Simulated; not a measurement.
## Cubic perovskite KZnF3, dielectric constant ε0 (ions relaxed)

Reference value: 8.6 (measured, room temperature, no zero-point or thermal correction; as tabulated in Dubrovin et al. (2021), arXiv:2110.13026).

**Question.** What do LDA, PBE, PBEsol, r²SCAN give, and how far is each from the reference?

**Answer.** 
```json
[
 {"level (code)": "LDA", "value": "9.34", "cell (Å³/atom)": "12.54", "difference (%)": "+8.6"},
 {"level (code)": "PBE", "value": "10.6", "cell (Å³/atom)": "14.06", "difference (%)": "+23"},
 {"level (code)": "PBEsol", "value": "9.91", "cell (Å³/atom)": "13.31", "difference (%)": "+15.2"},
 {"level (code)": "r²SCAN", "value": "8.31", "cell (Å³/atom)": "13.25", "difference (%)": "-3.4"}
]
```

Nearest, and too close to rank with a margin of 5.0 % (twice that across the reference) picked here for doubts on the reference and the settings, and for temperature and zero-point motion: r²SCAN (-3.4 %), LDA (+8.6 %). Farthest off: PBE (+23 %). Within 20 %: LDA, PBEsol, r²SCAN.

The reference has no zero-point or thermal correction, while the calculations are for a static lattice, so the differences are not the levels' errors alone.  The cell was held cubic. It has no imaginary phonons at Γ, X, M and R under LDA, PBE and PBEsol, nor at Γ, the only point sampled, under r²SCAN. Each level is taken at its own relaxed cell. Cutoffs differ between the levels. The program's density-functional and Hartree–Fock values are scalar-relativistic unless marked +SOC, with PAW data made under PBE.

Differences are worked out from the printed values.

The program is a code for electronic structure.
